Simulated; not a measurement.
**Ta: element substitutions**

Take Ta in the bcc (W type) structure (space group Im-3m, No. 229; a = 3.3048 Å) as the base.

Each row replaces one element on all its sites; cell and atoms are relaxed.

Computed with r2SCAN (PAW, spin-orbit coupling left out).

Candidates:
(a) Ta → Cd
(b) Ta → Mg
(c) Ta → Zr
(d) Ta → In

For the base:

| Quantity | Value |
|---|---|
| Volume per atom | 18.05 Å³ |

Order them by volume per atom, highest first.

(d) Ta → In (26.64 Å³), (c) Ta → Zr (22.95 Å³), (b) Ta → Mg (22.53 Å³), (a) Ta → Cd (22.07 Å³)

Stability against distortions was not tested. For Cd, Mg and In in this form, whether it has been made was not checked. The final runs are not spin-polarised. This is not the structure that Cd has at room temperature and ambient pressure. This is not the structure that Mg has at room temperature and ambient pressure. This is not the structure that Zr has at room temperature and ambient pressure. This is not the structure that In has at room temperature and ambient pressure.
